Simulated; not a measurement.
Response to strain in Ti3Al

Take Ti3Al (space group P6_3/mmc, No. 194) as the base.

```xyz
8
Lattice="5.7553 0.0000 0.0000 -2.8777 4.9842 0.0000 0.0000 0.0000 4.6546" Properties=species:S:1:pos:R:3 pbc="T T T"
Ti     2.8777     3.2921     1.1636
Ti    -1.4122     4.1382     3.4909
Ti     1.4655     0.8461     1.1636
Ti     0.0000     1.6922     3.4909
Ti     4.2898     0.8461     1.1636
Ti     1.4122     4.1382     3.4909
Al     0.0000     3.3228     1.1636
Al     2.8777     1.6614     3.4909
```

Cartesian axes are those of the cell as printed.

Strains are applied to the cell and any free atomic positions relax; under biaxial strain the out-of-plane vector relaxes too.

Levels (PAW, earlier PAW set): PBE (420 eV, scalar-relativistic without spin-orbit coupling); r2SCAN (500 eV, without spin-orbit coupling).

The base cell above is that of PBE; each level relaxes its own structures.

Notes on the quantities. energy relative to the base: free energy F.

```tsv
case	energy relative to the base, PBE	energy relative to the base, r2SCAN
biaxial strain −1.70 %, plane normal [001], relaxed out of plane	+7.6 meV/atom	___
isotropic strain +1.40 %	+10 meV/atom	+11 meV/atom
uniaxial strain ε_xx = −0.43 %	+0.2 meV/atom	___
```

Task: Some entries are withheld; estimate them.

Result: 
- biaxial strain −1.70 %, plane normal [001], relaxed out of plane, energy relative to the base, r2SCAN: +8.0 meV/atom
- uniaxial strain ε_xx = −0.43 %, energy relative to the base, r2SCAN: +0.2 meV/atom

The two levels differ by at most about 0.5 meV/atom. They put the cases in the same order.

Whether these cells are dynamically stable was not tested. All final runs are without spin polarisation.
